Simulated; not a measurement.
The slab is beta-cristobalite SiO2(111) with single silanols, 2x2 cell, lowest Si atoms H-capped and held; cell 10.3 x 10.3 Å at 60°; in-plane lattice constant set by hand; about 7 Å thick over its heavy atoms, 24 atoms held. Level of theory: PBE-D3(BJ) (plane waves to 420 eV, PAW). Sampling: 1x1x1 k points. The slab states were run without spin polarisation. Slab thickness, cell and mesh are as stated and are not converged limits. All energies are electronic energies at 0 K, without vibrations. Relaxed states are local minima reached from one prepared geometry each.

End state of this step: SiH4 exchanges a ligand with a surface O-H group and H2 forms. Atoms near the product:

```csv
atom,x (Å),y (Å),z (Å)
Si(4),2.209,4.550,7.640
Si(8),5.097,0.066,7.623
O(21),3.992,1.158,7.127
O(29),5.904,5.219,7.501
O(34),6.573,0.737,7.499
O(50),7.676,4.250,9.199
H(51),4.707,2.954,9.868
O(52),2.471,4.142,9.206
H(53),2.533,4.876,9.834
O(54),4.937,-0.310,9.208
H(55),4.120,-0.754,9.481
Si(a0),7.613,5.165,10.572
H(a1),5.269,2.484,10.040
H(a2),8.248,6.502,10.324
H(a3),6.204,5.379,11.008
H(a4),8.384,4.452,11.629
```

Problem. What energy does it take to move H2 into the gas, one a cell, with the surface relaxed behind it, and what are its closest contacts before it leaves?

Solution. 0.09 eV. Its closest contact to the surface is H(51) to O(52) at 2.62 Å; no covalent or hydrogen bond holds it, so it is physisorbed.

The cristobalite slab is an idealised model of a hydroxylated silica surface, not a relaxed bulk phase.
